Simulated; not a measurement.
Take CuI in the wurtzite structure (space group P6_3mc, No. 186; a = 4.187 Å, c = 6.898 Å) as the base.

Modification: an isotropic linear strain of −5.51 %, atoms relaxed at fixed cell.

Levels (PAW): PBEsol (420 eV, spin-orbit coupling left out); r2SCAN (500 eV, without spin-orbit coupling); HSE06 (420 eV, without spin-orbit coupling).

One geometry, relaxed with PBEsol, under each level:

| level | band gap | lowest conduction level above the VBM at special points | electron mass | pressure |
|---|---|---|---|---|
| PBEsol | 1.79 eV | Γ 1.79 eV; M 2.27 eV; L 2.30 eV; K 2.44 eV | 0.14 mₑ along c, 0.17 mₑ across (at Γ) | 12.97 GPa |
| r2SCAN | 2.48 eV | Γ 2.48 eV; M 2.62 eV; L 2.70 eV; K 2.73 eV | 0.16 mₑ along c, 0.20 mₑ across (at Γ) | 15.98 GPa |
| HSE06 | 3.27 eV | Γ 3.27 eV; M 3.48 eV; L 3.55 eV | – | – |

Single points use the geometry relaxed with PBEsol. Their cutoffs differ, which shifts pressures a little. Spin-orbit coupling, missing from the scalar runs, can matter with I. Effective masses come from finite differences of ±0.01 Å⁻¹. No phonon test of stability was made. The final runs are not spin-polarised. This is not the structure that CuI has at room temperature and ambient pressure.
